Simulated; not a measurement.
System: O vacancy in LiTaO3 (R3c) (charge state +2). The step: a nearby O atom hops onto the vacant site; the atom moves 2.45 Å along (-0.21, 0.33, 0.00) of the unit cell; the moving atom starts with neighbours Li at 2.25, Li at 2.47; Ta at 1.95, Ta at 2.03 Å and ends with Li at 2.06, Li at 2.35; Ta at 1.95, Ta at 2.06 Å. DFT values are from the program (plane-wave PAW, 420 eV unless said) in a cell of 120 host sites, spin-restricted, static, with no finite-size correction. The charge state is imposed; whether it is stable for some Fermi level was not computed. Forms of the defect that were not tried may lie lower. For the PBE band: the saddle point's order was not checked.

| Level | Forward barrier (eV) | Cost of the band or of the saddle's single point |
|---|---|---|
| CHGNet universal potential (has no charge state), its own band | 0.74 | - |
| PBE, the Γ point alone, band relaxed | 0.79 | around 30 core-minutes (rough) |
| PBE, a 2×2×2 k-point mesh shifted by half a step along c, same geometries | 0.76 | around 5 core-minutes (rough) |

The program is an electronic-structure code.
